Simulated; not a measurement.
A periodic model of amorphous Ti20O43W:

```
Ti20WO43
1.0
    9.31559    -0.12173     0.12999
   -0.12173     9.59528     0.17557
    0.12999     0.17557     8.87176
Ti O W
20 43 1
Cartesian
  4.50342   6.90167   2.06563
  2.43873   4.41346   4.10363
  8.94132   4.79862   6.03071
  6.97731   2.66163   5.03322
  8.94913   9.35259   0.67992
  0.80795   1.75676   6.35574
  0.60494   8.07639   5.37689
  6.35101   9.15246   8.77476
  3.62979   7.93889   4.93822
  1.20969   2.65400   2.20641
  3.63888   0.86400   1.25367
  6.84095   2.23931   1.94253
  6.11577   4.17782   7.78591
  2.22297   7.10383   8.23584
  5.25255   5.44162   4.80053
  8.17729   6.23264   8.43073
  1.48086   8.51250   2.51394
  6.33671   8.97315   5.13430
  4.31131   1.34528   6.76559
  3.13850   4.54148   0.62089
  6.46482   6.01760   8.19474
  6.25643   6.20156   3.30757
  4.41817   5.04128   1.83587
  4.82361   6.75693   5.93375
  0.69184   7.09964   3.65795
  8.75034   8.42760   2.37301
  8.45332   4.47663   7.81024
  5.07933   8.38151   3.84193
  3.44852   6.36558   3.79217
  4.28902   9.60325   5.79316
  7.30870   0.60595   0.68944
  1.81355   4.48824   2.27529
  4.59832   0.57353   8.47236
  7.77411   7.84099   4.70630
  8.52113   5.13234   4.10874
  8.15009   8.28356   8.61129
  1.40394   4.79546   5.57012
  6.67459   4.63731   5.82277
  9.04346   6.63095   6.67234
  0.29917   0.15969   5.68252
  3.27409   8.53600   1.96585
  5.05120   1.32742   2.12326
  4.35683   4.23832   8.00721
  8.31224   5.95176   1.46943
  2.20129   7.66477   6.40889
  0.43326   1.42710   8.05641
  6.50463   3.33993   3.41975
  1.71117   5.42294   8.55366
  1.73485   2.63515   3.93965
  5.84036   2.42092   6.56750
  2.63182   1.95240   6.57446
  4.08067   4.02688   4.77775
  3.59883   6.66459   0.27584
  6.43824   3.20863   0.51816
  2.07728   8.90991   4.27846
  1.51358   0.69584   1.79857
  5.81594   7.78429   1.18318
  6.47434   9.18517   6.94743
  8.73319   2.80002   5.73311
  8.73831   2.37908   2.12214
  2.82527   2.59962   0.94788
  7.01906   0.97395   4.31495
  1.17323   8.13203   0.39915
  8.10850   6.60821   3.15778
```

Methods: PBE, scalar-relativistic without spin-orbit coupling; r2SCAN, scalar-relativistic without spin-orbit coupling; HSE06, scalar-relativistic without spin-orbit coupling. Neutral PBE cell, which sets geometry, pressure and energy: sampling: a 2×2×2 Γ-centred mesh; Fermi-Dirac width 0.02 eV; no spin polarisation. Exact exchange is cut at the faces of this 9 Å cell, which leaves hybrid gaps a finite-size error.

The cell was made by melting and quenching with the CHGNet potential and then relaxed with DFT. O atoms were pushed apart under 1.9 Å during the dynamics, to hinder bonds among them. The hot cell started wider than the set density and was brought back towards it in steps. It is the lowest in DFT energy of 2 quenches. It is a model cell: composition and starting density were chosen by hand, and all elements were melted together. No dispersion term was used. Its density started from a set value of 3.83 and ended at 3.83 g/cm³. The quench (nominally 300 K/ps over its main leg) was far faster than any real one, so the model tends to hold more defects than a real film. One small periodic cell is one sample of the glass; other quenches scatter about these values. The volume was held where the preparation left it and the shape relaxed.

Give the pressure, the energy against reference phases and the spacing of the highest filled and lowest empty levels.


```json
{
  "Pressure on a 2×2×2 Γ-centred mesh": "1.93 GPa",
  "Largest force and stress component on that mesh (the relaxation ran on the zone centre alone)": "0.09 eV/Å and 2.0 GPa",
  "Energy relative to anatase TiO2 + WO3 (P4/nmm) (lowest mix at this level among the phases computed, not always the ambient ones)": "0.160 eV/atom",
  "Gap on a 2×2×2 Γ-centred mesh (PBE)": "2.57 eV",
  "Gap at the zone centre (PBE)": "2.64 eV",
  "Gap at the zone centre (r2SCAN)": "2.99 eV",
  "Gap at the zone centre (HSE06)": "4.14 eV",
  "Distance between the nearest levels spread over more than a fifth of the atoms or a third of the atoms of their main element (six at least) (PBE, zone centre)": "2.64 eV"
}
```

At PBE and the zone centre, how localised are the states just below and above the Fermi level (participation number: the atoms over which a state spreads)?

The highest filled state is spread over 16.8 atoms' worth, largest on O58, with weights by element (charge in smoothed Voronoi cells) O 0.93, Ti 0.06, W 0.00. The lowest empty state is spread over 12.7 atoms' worth, largest on Ti3, with weights by element (charge in smoothed Voronoi cells) Ti 0.74, O 0.21, W 0.05.

Cut-offs for bonds: Ti-Ti 3.12 Å, Ti-O 2.52 Å, Ti-W 3.08 Å, O-O 1.58 Å, O-W 2.51 Å, W-W 3.04 Å. Two cations that share two anions don't count as bonded, nor two that share one unless they lie closer than Ti-Ti 3.04 Å, Ti-W 3.00 Å, W-W 2.95 Å.

Added carriers, by PBE, scalar-relativistic without spin-orbit coupling run with an electronic-structure code on the zone centre alone. Charged cells keep the cell fixed and stand in a uniform background, with no image correction, at a width of 0.01 eV; where the count is odd the moment is locked at 1 μB, unless the neutral cell bore moments. Each starts from the undistorted neutral geometry alone. PBE's self-interaction favours spread-out carriers, so it can miss traps that a hybrid finds.

What happens at PBE when the cell takes an extra electron and the atoms relax?

Relaxation lowers the charged cell by 0.12 eV. The largest moves are O59 0.09 Å, Ti3 0.09 Å, O37 0.07 Å, Ti4 0.07 Å. The level that holds the added charge spreads over 8.0 atoms' worth, most on Ti3 (weight 0.27): a partly localised carrier. No bond crosses its cut-off with a change of over 0.15 Å (metal-metal contacts aside). Made neutral again at that geometry, the cell lies +0.22 eV from the neutral start.

What happens at PBE when the cell takes a hole and the atoms relax?

Relaxation lowers the charged cell by 0.25 eV. The largest moves are O30 0.27 Å, O28 0.22 Å, Ti19 0.16 Å, O51 0.16 Å. The level that was emptied spreads over 3.6 atoms' worth, most on O28 (weight 0.49): a localised (trapped) carrier, which neighbours of that atom can share. No bond crosses its cut-off with a change of over 0.15 Å (metal-metal contacts aside). Made neutral again at that geometry, the cell lies +0.75 eV from the neutral start.
